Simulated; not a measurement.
Start of a relaxation of monoclinic HfO2 with Mg and one O vacancy, 48 sites, prepared with a machine-learned potential:

```yaml
crystal:
  lattice:
    - [10.32305, 0.00000, 0.00000]
    - [0.00000, 10.42402, 0.00000]
    - [-0.89830, 0.00000, 5.27654]
  atoms:
    - { symbol: Mg, position: [0.12416, 0.21418, 0.67182] }
    - { symbol: Hf, position: [0.13796, 0.73323, 0.71472] }
    - { symbol: Hf, position: [0.64450, 0.22727, 0.71283] }
    - { symbol: Hf, position: [0.63922, 0.73220, 0.70538] }
    - { symbol: Hf, position: [0.36865, 0.25822, 0.31974] }
    - { symbol: Hf, position: [0.36268, 0.77536, 0.29736] }
    - { symbol: Hf, position: [0.86744, 0.27094, 0.29882] }
    - { symbol: Hf, position: [0.86003, 0.77327, 0.29428] }
    - { symbol: Hf, position: [0.37299, 0.48561, 0.77513] }
    - { symbol: Hf, position: [0.35989, 0.98458, 0.79155] }
    - { symbol: Hf, position: [0.86656, 0.47501, 0.79338] }
    - { symbol: Hf, position: [0.86694, 0.98035, 0.79721] }
    - { symbol: Hf, position: [0.13681, 0.02644, 0.19838] }
    - { symbol: Hf, position: [0.13305, 0.53117, 0.22375] }
    - { symbol: Hf, position: [0.63867, 0.02004, 0.20346] }
    - { symbol: Hf, position: [0.63764, 0.52030, 0.21092] }
    - { symbol: O, position: [0.03706, 0.07399, 0.84161] }
    - { symbol: O, position: [0.03601, 0.58608, 0.85484] }
    - { symbol: O, position: [0.53360, 0.08835, 0.85064] }
    - { symbol: O, position: [0.53557, 0.58749, 0.84799] }
    - { symbol: O, position: [0.44055, 0.41081, 0.12978] }
    - { symbol: O, position: [0.46600, 0.91551, 0.15127] }
    - { symbol: O, position: [0.97025, 0.41411, 0.15155] }
    - { symbol: O, position: [0.96647, 0.91000, 0.15395] }
    - { symbol: O, position: [0.47488, 0.33884, 0.65290] }
    - { symbol: O, position: [0.46641, 0.83854, 0.65075] }
    - { symbol: O, position: [0.96522, 0.33730, 0.64830] }
    - { symbol: O, position: [0.96249, 0.83119, 0.65478] }
    - { symbol: O, position: [0.02873, 0.16064, 0.32871] }
    - { symbol: O, position: [0.03153, 0.66439, 0.35956] }
    - { symbol: O, position: [0.53872, 0.16138, 0.35588] }
    - { symbol: O, position: [0.53031, 0.65936, 0.35078] }
    - { symbol: O, position: [0.22833, 0.87125, 0.97621] }
    - { symbol: O, position: [0.72678, 0.37267, 0.97664] }
    - { symbol: O, position: [0.72448, 0.87099, 0.97510] }
    - { symbol: O, position: [0.27583, 0.14024, 0.02704] }
    - { symbol: O, position: [0.27261, 0.62214, 0.02826] }
    - { symbol: O, position: [0.77442, 0.12743, 0.02437] }
    - { symbol: O, position: [0.77183, 0.62773, 0.03486] }
    - { symbol: O, position: [0.27723, 0.12005, 0.52134] }
    - { symbol: O, position: [0.27421, 0.63004, 0.52918] }
    - { symbol: O, position: [0.77701, 0.12085, 0.52663] }
    - { symbol: O, position: [0.77216, 0.61936, 0.52884] }
    - { symbol: O, position: [0.23231, 0.38607, 0.46488] }
    - { symbol: O, position: [0.22381, 0.87912, 0.47457] }
    - { symbol: O, position: [0.72018, 0.37792, 0.47052] }
    - { symbol: O, position: [0.72320, 0.87656, 0.47286] }
```

The numbers are results of PBE (plane waves to 420 eV, PAW), not measurements. Scalar-relativistic, without spin–orbit coupling. Its k-point mesh 2×2×4, Fermi–Dirac width 0.01 eV.

Held fixed: nothing of the cell; free forces relaxed under 0.03 eV/Å.

What does it relax into, and how much energy is released?

The energy falls by 0.121 eV, and the end has space group P1.

```yaml
crystal:
  lattice:
    - [10.35180, 0.00478, -0.02703]
    - [0.00482, 10.40943, 0.05603]
    - [-0.91462, 0.02795, 5.29746]
  atoms:
    - { symbol: Mg, position: [0.12561, 0.21170, 0.67735] }
    - { symbol: Hf, position: [0.13878, 0.73289, 0.71649] }
    - { symbol: Hf, position: [0.64609, 0.22720, 0.71418] }
    - { symbol: Hf, position: [0.64183, 0.73194, 0.70801] }
    - { symbol: Hf, position: [0.36729, 0.25800, 0.31776] }
    - { symbol: Hf, position: [0.36139, 0.77409, 0.29217] }
    - { symbol: Hf, position: [0.86747, 0.27042, 0.29809] }
    - { symbol: Hf, position: [0.85859, 0.77283, 0.29353] }
    - { symbol: Hf, position: [0.37452, 0.48431, 0.76960] }
    - { symbol: Hf, position: [0.36232, 0.98102, 0.78556] }
    - { symbol: Hf, position: [0.86745, 0.47337, 0.79130] }
    - { symbol: Hf, position: [0.86789, 0.97916, 0.79596] }
    - { symbol: Hf, position: [0.13544, 0.02825, 0.19946] }
    - { symbol: Hf, position: [0.13206, 0.53184, 0.22746] }
    - { symbol: Hf, position: [0.63924, 0.02116, 0.20627] }
    - { symbol: Hf, position: [0.63729, 0.52056, 0.21245] }
    - { symbol: O, position: [0.03445, 0.07485, 0.84346] }
    - { symbol: O, position: [0.03534, 0.58592, 0.85900] }
    - { symbol: O, position: [0.53249, 0.09024, 0.85326] }
    - { symbol: O, position: [0.53545, 0.58807, 0.84887] }
    - { symbol: O, position: [0.43651, 0.41025, 0.12323] }
    - { symbol: O, position: [0.46657, 0.91578, 0.14954] }
    - { symbol: O, position: [0.97331, 0.41165, 0.14975] }
    - { symbol: O, position: [0.96698, 0.90989, 0.15595] }
    - { symbol: O, position: [0.47919, 0.34214, 0.64768] }
    - { symbol: O, position: [0.46803, 0.83925, 0.64697] }
    - { symbol: O, position: [0.96753, 0.33705, 0.64909] }
    - { symbol: O, position: [0.96263, 0.83033, 0.65538] }
    - { symbol: O, position: [0.02791, 0.15888, 0.33559] }
    - { symbol: O, position: [0.02950, 0.66285, 0.36380] }
    - { symbol: O, position: [0.53768, 0.16034, 0.35960] }
    - { symbol: O, position: [0.52962, 0.65859, 0.35189] }
    - { symbol: O, position: [0.22858, 0.87316, 0.97536] }
    - { symbol: O, position: [0.72728, 0.37235, 0.98011] }
    - { symbol: O, position: [0.72299, 0.87128, 0.97756] }
    - { symbol: O, position: [0.26775, 0.15438, 0.01911] }
    - { symbol: O, position: [0.27146, 0.62308, 0.02694] }
    - { symbol: O, position: [0.77577, 0.12775, 0.02403] }
    - { symbol: O, position: [0.77156, 0.62834, 0.03347] }
    - { symbol: O, position: [0.27883, 0.11772, 0.51807] }
    - { symbol: O, position: [0.27433, 0.62998, 0.52902] }
    - { symbol: O, position: [0.77744, 0.11996, 0.52400] }
    - { symbol: O, position: [0.77285, 0.61883, 0.52715] }
    - { symbol: O, position: [0.23282, 0.38516, 0.46834] }
    - { symbol: O, position: [0.22335, 0.87821, 0.47416] }
    - { symbol: O, position: [0.72155, 0.37733, 0.47299] }
    - { symbol: O, position: [0.72237, 0.87624, 0.47433] }
```
